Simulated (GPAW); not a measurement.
**Input and output of a self-consistent single point for KTaO3 (Pm-3m, 5 atoms in the cell) (GPAW)**

Method of the run: PBEsol, GPAW PAW datasets PBEsol (made by gpaw-setup) (plane waves; GPAW).

Input as run:

```python
from ase import Atoms
from ase.units import GPa
from gpaw import GPAW

atoms = Atoms(['K', 'Ta', 'O', 'O', 'O'],
              cell=[[3.994880, 0.000000, 0.000000],
                    [0.000000, 3.994880, 0.000000],
                    [0.000000, 0.000000, 3.994880]],
              scaled_positions=[[0.500000, 0.500000, 0.500000],
                                [0.000000, 0.000000, 0.000000],
                                [0.000000, 0.500000, 0.000000],
                                [0.500000, 0.000000, 0.000000],
                                [0.000000, 0.000000, 0.500000]],
              pbc=True)

calc = GPAW(mode={'name': 'pw', 'ecut': 950},
            xc='PBEsol',
            kpts={'size': (6, 6, 6), 'gamma': True},
            occupations={'name': 'fixed-uniform'},
            nbands=-4,
            convergence={'density': 1e-05, 'energy': 1e-05, 'bands': -2},
            symmetry={'symmorphic': False, 'tolerance': 0.0005},
            maxiter=150,
            txt='-')

atoms.calc = calc

energy = atoms.get_potential_energy()
print('Energy (eV):', round(energy, 6))
forces = atoms.get_forces()
print('Forces (eV/Ang):')
print(forces.round(5))
stress = atoms.get_stress()
print('Stress (GPa, Voigt):', (stress / GPa).round(4))
```

Log, with long lists cut:

```
Input parameters:
  convergence: {bands: -2,
                density: 1e-05,
                energy: 1e-05}
  kpts: {gamma: True,
         size: (6, 6, 6)}
  maxiter: 150
  mode: {ecut: 950,
         name: pw}
  nbands: -4
  occupations: {name: fixed-uniform}
  symmetry: {symmorphic: False,
             tolerance: 0.0005}
  xc: PBEsol

species:
  K:
    name: Potassium
    Z: 19.0
    valence: 9
    core: 10
    charge: 0.0
    file: K.PBEsol.gz

    # Using partial waves for K as LCAO basis

  Ta:
    name: Tantalum
    Z: 73.0
    valence: 13
    core: 60
    charge: 0.0
    file: Ta.PBEsol.gz

    # Using partial waves for Ta as LCAO basis

  O:
    name: Oxygen
    Z: 8.0
    valence: 6
    core: 2
    charge: 0.0
    file: O.PBEsol.gz

    # Using partial waves for O as LCAO basis

Reference energy: -446508.466677  # eV

Spin-paired calculation

Convergence criteria:
 Maximum [total energy] change in last 3 cyles: 1e-05 eV / valence electron
 Maximum integral of absolute [dens]ity change: 1e-05 electrons / valence electron
 Maximum integral of absolute [eigenst]ate change: 4e-08 eV^2 / valence electron
 Maximum number of scf [iter]ations: 150

Symmetries present (total): 48
Symmetries with fractional translations: 0
216 k-points: 6 x 6 x 6 Monkhorst-Pack grid + [1/12,1/12,1/12]
20 k-points in the irreducible part of the Brillouin zone
       k-points in crystal coordinates                weights
   0:     0.00000000    0.00000000    0.00000000          1/216
   1:     0.16666667    0.00000000    0.00000000          6/216
   2:     0.16666667    0.16666667    0.00000000         12/216
   [... 7 lines left out ...]
          ...
  19:     0.50000000    0.50000000    0.50000000          1/216

Wave functions: Plane wave expansion
  Cutoff energy: 950.000 eV
  Number of coefficients (min, max): 4169, 4272
  Pulay-stress correction: 0.000000 eV/Ang^3 (de/decut=0.000000)

Occupation numbers: # Uniform distribution of occupation numbers

Eigensolver

Densities:
  Coarse grid: 30*30*30 grid
  Fine grid: 60*60*60 grid
  Total Charge: 0.000000

Density mixing:
  Method: separate
  Backend: pulay
  Linear mixing parameter: 0.05
  old densities: 5
  Damping of long wavelength oscillations: 50

Hamiltonian:
  XC and Coulomb potentials evaluated on a 60*60*60 grid
  External potential:
    NoExternalPotential

XC parameters: PBEsol with 2 nearest neighbor stencil

Number of atoms: 5
Number of atomic orbitals: 30
Number of bands in calculation: 24
Number of valence electrons: 40
Bands to converge: 22

Density initialized from atomic densities
  24 bands from LCAO basis set

Atomic positions and initial magnetic moments

Positions:
   0 K      1.997440    1.997440    1.997440    ( 0.0000,  0.0000,  0.0000)
   1 Ta     0.000000    0.000000    0.000000    ( 0.0000,  0.0000,  0.0000)
   2 O      0.000000    1.997440    0.000000    ( 0.0000,  0.0000,  0.0000)
   3 O      1.997440    0.000000    0.000000    ( 0.0000,  0.0000,  0.0000)
   4 O      0.000000    0.000000    1.997440    ( 0.0000,  0.0000,  0.0000)

Unit cell:
           periodic     x           y           z      points  spacing
  1. axis:    yes    3.994880    0.000000    0.000000    30     0.1332
  2. axis:    yes    0.000000    3.994880    0.000000    30     0.1332
  3. axis:    yes    0.000000    0.000000    3.994880    30     0.1332

  Lengths:   3.994880   3.994880   3.994880
  Angles:   90.000000  90.000000  90.000000

Effective grid spacing dv^(1/3) = 0.1332

     iter     time        total  log10-change:
                         energy   eigst   dens
iter:   1 --:--:--   -46.995922   +0.43
iter:   2 --:--:--   -45.508609   -0.58  -0.97
iter:   3 --:--:--   -41.771613   +0.06  -1.02
iter:   4 --:--:--   -41.909017   -1.04  -1.40
iter:   5 --:--:--   -42.010780   -1.60  -1.43
iter:   6 --:--:--   -41.865787   -0.87  -1.67
   [... 3 lines left out ...]
iter:  10 --:--:--   -41.844876   -4.08  -2.26
iter:  11 --:--:--   -41.875407   -2.64  -2.26
iter:  12 --:--:--   -41.844164   -1.46  -2.01
iter:  13 --:--:--   -41.826761   -2.77  -2.26
iter:  14 --:--:--   -41.826502   -3.54  -3.00
iter:  15 --:--:--   -41.826640c  -3.90  -3.35
iter:  16 --:--:--   -41.826446c  -4.08  -3.10
iter:  17 --:--:--   -41.826446c  -5.01  -3.41
iter:  18 --:--:--   -41.826359c  -4.72  -3.45
iter:  19 --:--:--   -41.826348c  -5.16  -3.65
iter:  20 --:--:--   -41.826346c  -6.48  -3.81
   [... 2 lines left out ...]
iter:  23 --:--:--   -41.826344c  -5.95  -3.83
iter:  24 --:--:--   -41.826342c  -6.42  -4.18
iter:  25 --:--:--   -41.826342c  -6.55  -4.44
iter:  26 --:--:--   -41.826342c  -6.91  -4.71
iter:  27 --:--:--   -41.826341c  -7.10  -4.59
iter:  28 --:--:--   -41.826341c  -7.70c -5.01c

Converged after 28 iterations.

Dipole moment: (-0.000000, -0.000000, 0.000000) |e|*Ang

Energy contributions relative to reference atoms: (reference = -446508.466677)

Kinetic:        +29.911948
Potential:      -35.384634
External:        +0.000000
XC:             -36.346718
Entropy (-ST):   +0.000000
Local:           -0.006938
SIC:             +0.000000
--------------------------
Free energy:    -41.826341
Extrapolated:   -41.826341

Showing only first 2 kpts
 Kpt  Band  Eigenvalues  Occupancy
  0    18      4.58855    2.00000
  0    19      4.58855    2.00000
  0    20      7.30089    0.00000
  0    21      7.30089    0.00000

  1    18      4.47530    2.00000
  1    19      4.47530    2.00000
  1    20      7.33904    0.00000
  1    21      8.10471    0.00000

Fermi level: 6.26268

Gap: 2.076 eV
Transition (v -> c):
  (s=0, k=19, n=19, [0.50, 0.50, 0.50]) -> (s=0, k=0, n=20, [0.00, 0.00, 0.00])
Direct/indirect transitions are different
Direct gap: 2.712 eV
Transition at: (s=0, k=0, n=19, [0.00, 0.00, 0.00])
Energy (eV): -41.826341

Forces in eV/Ang:
  0 K    -0.00000   -0.00000   -0.00000
  1 Ta    0.00000   -0.00000   -0.00000
  2 O    -0.00000   -0.00000   -0.00000
  3 O    -0.00000   -0.00000   -0.00000
  4 O    -0.00000    0.00000   -0.00000

Stress tensor:
     0.005855     0.000000     0.000000
     0.000000     0.005855     0.000000
     0.000000     0.000000     0.005855
Stress (GPa, Voigt): [0.9381 0.9381 0.9381 0.     0.     0.    ]
```

The run converged in 28 iterations. GPAW prints stress with tension positive.

At such cutoffs GPAW's stress carries a finite-basis (Pulay) error, which enters relaxed cells too; its log prints stress with tension positive.

The starting cell comes from a database of computed structures (which also holds hypothetical and non-ambient phases and stackings), without a prior relaxation at this level. Spin-orbit coupling is off.

Cost on one core of a shared machine: roughly 40 s.
